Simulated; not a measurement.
Input for fcc Cu (0 0 1) on anatase TiO2 (0 0 1) (film strained to the substrate, cut from the bulks, relaxed with a machine-learned potential and then by five earlier steps of this PBE relaxation, which this run continues; slabs Ti8O14 and Cu12, which can lie off the formulas):

Input:
```yaml
crystal:
  lattice:
    - [3.798633406, -0.000354782, -0.034983638]
    - [-0.000056852, 3.798596114, -0.077711641]
    - [0.349848088, 0.603388782, 29.137988783]
  atoms:
    - { symbol: Ti, position: [0.396434053, 0.953880179, 0.025349907] }
    - { symbol: Ti, position: [0.946137443, 0.953277199, 0.273653703] }
    - { symbol: O, position: [0.35434028, 0.453904535, 0.037043026] }
    - { symbol: O, position: [0.476926283, 0.953850927, 0.091140511] }
    - { symbol: Ti, position: [0.949234754, 0.45342234, 0.190847651] }
    - { symbol: Ti, position: [0.453488594, 0.453857959, 0.108225875] }
    - { symbol: O, position: [0.951972206, 0.453908925, 0.121513129] }
    - { symbol: O, position: [0.948544183, 0.953449611, 0.204632124] }
    - { symbol: O, position: [0.4488406, 0.453428038, 0.175349888] }
    - { symbol: O, position: [0.946356349, 0.453391092, 0.258956011] }
    - { symbol: Ti, position: [0.444276549, 0.95387177, 0.356439759] }
    - { symbol: Ti, position: [0.900775936, 0.954155341, 0.604898323] }
    - { symbol: O, position: [0.445859376, 0.953395428, 0.287887628] }
    - { symbol: O, position: [0.443945975, 0.453734956, 0.371152651] }
    - { symbol: O, position: [0.944671658, 0.953741768, 0.342217014] }
    - { symbol: O, position: [0.443143844, 0.953654644, 0.425463114] }
    - { symbol: Ti, position: [0.943491883, 0.454408288, 0.521787207] }
    - { symbol: Ti, position: [0.443654792, 0.453628279, 0.439229098] }
    - { symbol: O, position: [0.942522098, 0.453556349, 0.454661062] }
    - { symbol: O, position: [0.963205698, 0.954305922, 0.538671858] }
    - { symbol: O, position: [0.443200909, 0.454399799, 0.508657344] }
    - { symbol: O, position: [0.860780651, 0.45415294, 0.593367357] }
    - { symbol: Cu, position: [0.88605764, -0.046089983, 0.727444572] }
    - { symbol: Cu, position: [0.387823879, 0.453916633, 0.728299839] }
    - { symbol: Cu, position: [0.387239048, -0.045992909, 0.668278892] }
    - { symbol: Cu, position: [0.889864188, 0.454000143, 0.671857619] }
    - { symbol: Cu, position: [0.884040845, -0.046248664, 0.843734054] }
    - { symbol: Cu, position: [0.384959255, 0.453815476, 0.844151567] }
    - { symbol: Cu, position: [0.385380673, -0.046158734, 0.786361474] }
    - { symbol: Cu, position: [0.886283575, 0.45380029, 0.785950546] }
    - { symbol: Cu, position: [0.881687247, -0.046331491, 0.961777784] }
    - { symbol: Cu, position: [0.383309969, 0.453823451, 0.958275151] }
    - { symbol: Cu, position: [0.382294955, -0.046185371, 0.902644612] }
    - { symbol: Cu, position: [0.883965875, 0.453699398, 0.901808267] }
basis:
  ecutwfc: 420
  ecutrho_ratio: 4
  xc_grid: 2
kpoints:
  mp_grid: { grid: [8, 8, 1] }
hamiltonian:
  xc: pbe
  dispersion: none
  pseudopotentials: { kind: paw }
scf:
  n_extra_bands: 51
  occupations: { method: fermi_dirac, width: 0.05 }
output:
  forces: true
  stress: true
  eigenstates:
    kpoints:
      - [0, 0, 0]
      - [0.5, 0, 0]
      - [0, 0.5, 0]
      - [0.5, 0.5, 0]
    e_range: [-3.5, 3.5]
    localisation: true
relax:
  f_tol: 0.04
  max_steps: 70
  cell: { fix: [a, b, gamma], stress_tol: 0.3 }
```

These are PBE (plane waves to 420 eV, PAW) values and carry that method's errors. Spin–orbit coupling is left out; the runs are not spin-polarised. Its k-point mesh 8×8×1, Fermi–Dirac width 0.05 eV.

**Question.** Write the closing report of this run, without the band table and long remarks, to eight decimals at most.

**Answer.** 
```
SCF converged after 6 iterations
Free energy (F): -107470.713332 eV
Harris-Foulkes:  -107470.713332 eV  (|F-HF|=3.74e-9)
Internal energy: -107470.630974 eV  (E = F + TS)
E sigma→0 (E₀):  -107470.672153 eV
Entropy (-TS):   -0.082358 eV (-2.422 meV/atom)
Fermi energy:    11.678581 eV
--- Per-component energies (eV) ---
  E_band       = -6935.347332
  E_kinetic    = 8221.792666
  E_local      = -270019.406363  (includes V_loc(G=0)·N_el)
  E_nonlocal   = 5379.707547
  E_hartree    = 130214.836972
  E_xc         = -2888.575672
  E_vxc        = -3681.690266  (∫ρ·V_xc dr)
  E_paw        = -30533.026894  (= ΣΔE_a)
  E_vpaw       = -7265.489243  (= ΣTr[D̂ρ^β])
  E_aug_tail   = 0.039206  (compensation charges beyond the density's cutoff)
  E_ewald      = 52154.001564
  E_smearing   = -0.082358  (= −TS)
  E_closure    = 0.000000  (closes the sum)
  Σ components = -107470.713332   (vs F -107470.713332, Δ=0.00e0)
--- Forces (eV/Å), atoms counted from 1 ---
  atom   1  Ti     0.00312411    -0.00048751    -0.01600713
  atom   2  Ti    -0.00006767     0.00140024     0.00787334
  atom   3  O     -0.00111545    -0.00035245    -0.00616847
  atom   4  O     -0.00716535    -0.00004868     0.00809364
  atom   5  Ti     0.00110358     0.00103148     0.00592787
  atom   6  Ti     0.00277118    -0.00132953    -0.00463489
  atom   7  O     -0.00321825    -0.00140800    -0.00485817
  atom   8  O     -0.00296535     0.00055324    -0.00807997
  atom   9  O      0.00054620     0.00070160     0.00356963
  atom  10  O     -0.00066944    -0.00041626    -0.00722767
  atom  11  Ti     0.00034380    -0.00158374    -0.00496820
  atom  12  Ti    -0.01151111    -0.00064706     0.00516408
  atom  13  O     -0.00070534    -0.00048106    -0.00081877
  atom  14  O      0.00092937     0.00063513     0.00583042
  atom  15  O     -0.00051621     0.00032179    -0.00104642
  atom  16  O      0.00143276     0.00173308     0.00835057
  atom  17  Ti     0.00087033    -0.00241586     0.00449622
  atom  18  Ti     0.00002665    -0.00084417    -0.00589016
  atom  19  O      0.00286406     0.00100652    -0.00244700
  atom  20  O      0.00624251    -0.00196339    -0.00781404
  atom  21  O      0.00340555    -0.00036406     0.00725515
  atom  22  O      0.00281445     0.00213385     0.00613334
  atom  23  Cu    -0.00170699    -0.00012593    -0.00205381
  atom  24  Cu    -0.00046755     0.00015547     0.00397714
  atom  25  Cu     0.00046418     0.00040156     0.00884649
  atom  26  Cu    -0.00337638     0.00007101    -0.01568341
  atom  27  Cu     0.00192782     0.00043467     0.00224109
  atom  28  Cu     0.00029489    -0.00029686    -0.00183970
  atom  29  Cu    -0.00042726     0.00012083    -0.00101712
  atom  30  Cu    -0.00071531     0.00076085     0.00023972
  atom  31  Cu    -0.00042023     0.00158552    -0.00190008
  atom  32  Cu     0.00470455    -0.00082468     0.01521981
  atom  33  Cu     0.00009549    -0.00014912     0.00412522
  atom  34  Cu     0.00108405     0.00069024    -0.00488077
  max |Σ_I F_I| component: 7.96e-6 eV/Å
--- Stress (GPa, compression-positive) ---
       -1.884892      -0.005412      -0.017635
       -0.005412      -1.030724       0.007917
       -0.017635       0.007917      -0.001795
  P = ⅓ Tr σ = -0.9725 GPa (-9.725 kbar)
--- Relaxed structure (1 steps of the walk, 1 accepted, 1 SCFs on fresh bases) ---
  F+E_penalty+E_count = -107470.71333173 eV   max|allowed force component| = 1.601e-2 eV/Å   (the final SCF, on the basis selected at the relaxed cell)
  cell:  # Å, volume = 420.6705 Å³
    - [3.79863341, -0.00035478, -0.03498364]
    - [-5.6852e-5, 3.79859611, -0.07771164]
    - [0.34984809, 0.60338878, 29.13798878]
  atoms:
    - { symbol: Ti, position: [0.39643405, 0.95388018, 0.02534991] }
    - { symbol: Ti, position: [0.94613744, 0.95327720, 0.27365370] }
    - { symbol: O, position: [0.35434028, 0.45390453, 0.03704303] }
    - { symbol: O, position: [0.47692628, 0.95385093, 0.09114051] }
    - { symbol: Ti, position: [0.94923475, 0.45342234, 0.19084765] }
    - { symbol: Ti, position: [0.45348859, 0.45385796, 0.10822587] }
    - { symbol: O, position: [0.95197221, 0.45390892, 0.12151313] }
    - { symbol: O, position: [0.94854418, 0.95344961, 0.20463212] }
    - { symbol: O, position: [0.44884060, 0.45342804, 0.17534989] }
    - { symbol: O, position: [0.94635635, 0.45339109, 0.25895601] }
    - { symbol: Ti, position: [0.44427655, 0.95387177, 0.35643976] }
    - { symbol: Ti, position: [0.90077594, 0.95415534, 0.60489832] }
    - { symbol: O, position: [0.44585938, 0.95339543, 0.28788763] }
    - { symbol: O, position: [0.44394597, 0.45373496, 0.37115265] }
    - { symbol: O, position: [0.94467166, 0.95374177, 0.34221701] }
    - { symbol: O, position: [0.44314384, 0.95365464, 0.42546311] }
    - { symbol: Ti, position: [0.94349188, 0.45440829, 0.52178721] }
    - { symbol: Ti, position: [0.44365479, 0.45362828, 0.43922910] }
    - { symbol: O, position: [0.94252210, 0.45355635, 0.45466106] }
    - { symbol: O, position: [0.96320570, 0.95430592, 0.53867186] }
    - { symbol: O, position: [0.44320091, 0.45439980, 0.50865734] }
    - { symbol: O, position: [0.86078065, 0.45415294, 0.59336736] }
    - { symbol: Cu, position: [0.88605764, -0.04608998, 0.72744457] }
    - { symbol: Cu, position: [0.38782388, 0.45391663, 0.72829984] }
    - { symbol: Cu, position: [0.38723905, -0.04599291, 0.66827889] }
    - { symbol: Cu, position: [0.88986419, 0.45400014, 0.67185762] }
    - { symbol: Cu, position: [0.88404085, -0.04624866, 0.84373405] }
    - { symbol: Cu, position: [0.38495925, 0.45381548, 0.84415157] }
    - { symbol: Cu, position: [0.38538067, -0.04615873, 0.78636147] }
    - { symbol: Cu, position: [0.88628357, 0.45380029, 0.78595055] }
    - { symbol: Cu, position: [0.88168725, -0.04633149, 0.96177778] }
    - { symbol: Cu, position: [0.38330997, 0.45382345, 0.95827515] }
    - { symbol: Cu, position: [0.38229496, -0.04618537, 0.90264461] }
    - { symbol: Cu, position: [0.88396587, 0.45369940, 0.90180827] }
```

Cost: very roughly 10 core-minutes.
